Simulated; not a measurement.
Take Be in the hcp (Mg type) structure (space group P6_3/mmc, No. 194; a = 2.264 Å, c = 3.561 Å) as the base.

(Cell as relaxed with PBE.)

Levels (PAW, earlier PAW set): PBE (420 eV, scalar-relativistic without spin-orbit coupling); r2SCAN (500 eV, without spin-orbit coupling).

Each level relaxes its own structure.

| base | PBE | r2SCAN |
|---|---|---|
| volume per atom | 7.91 Å³ | 7.90 Å³ |
| lattice parameter a | 226.4 pm | 226.3 pm |
| band gap | zero | zero |

The change: a fraction x = 0.375 of the Be sites is given to Li, ordered in a cell of 8 atoms (starting symmetry Amm2) and fully relaxed.

| quantity | PBE | r2SCAN |
|---|---|---|
| mixing energy (to 0.01 eV only: unlike meshes or grids) | +0.24 eV/atom | +0.26 eV/atom |
| volume per atom | 10.16 Å³ | 10.19 Å³ |

PBE's mixing energy lies 0.02 eV/atom below r2SCAN's; PBE's volume per atom lies 0.03 Å³ below r2SCAN's (0.3 %). Neither level is exact; r2SCAN is the comparison here, not a measurement.

Each cell is one ordered arrangement of few atoms, which overstates ordering effects compared with a random alloy. No phonon test of stability was made. This is not the structure that Li has at room temperature and ambient pressure.
